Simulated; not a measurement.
KBr, pressure series

Base system: KBr in the rock salt structure (space group Fm-3m, No. 225; a = 6.7052 Å).

Cell and atoms are relaxed at each pressure.

Method: PBE, no SOC.

```tsv
variant	band gap	electron mass	lattice parameter a
base	4.31 eV	0.39 mₑ (at Γ)	6.705 Å
pressure −2 GPa	3.65 eV	0.45 mₑ (at Γ)	7.418 Å
pressure −1 GPa	4.09 eV	0.41 mₑ (at Γ)	6.914 Å
pressure 0.3 GPa	4.37 eV	0.38 mₑ (at Γ)	6.657 Å
pressure 0.7 GPa	4.43 eV	0.38 mₑ (at Γ)	6.601 Å
pressure 1.5 GPa	4.55 eV	0.37 mₑ (at Γ)	6.508 Å
pressure 3 GPa	4.74 eV	0.36 mₑ (at Γ)	6.370 Å
pressure 5 GPa	4.95 eV	0.35 mₑ (at Γ)	6.233 Å
pressure 7.5 GPa	5.17 eV	0.33 mₑ (at Γ)	6.104 Å
pressure 10 GPa	5.33 eV	1.2 mₑ along k, 0.40 mₑ across (at X)	6.002 Å
```

Load acts through the strain it causes; cell and atoms are relaxed under it. Effective masses come from finite differences of ±0.01 Å⁻¹. Along k means along the line from Γ to the band edge. Stability against distortions was not tested. No other phases were tried under pressure.
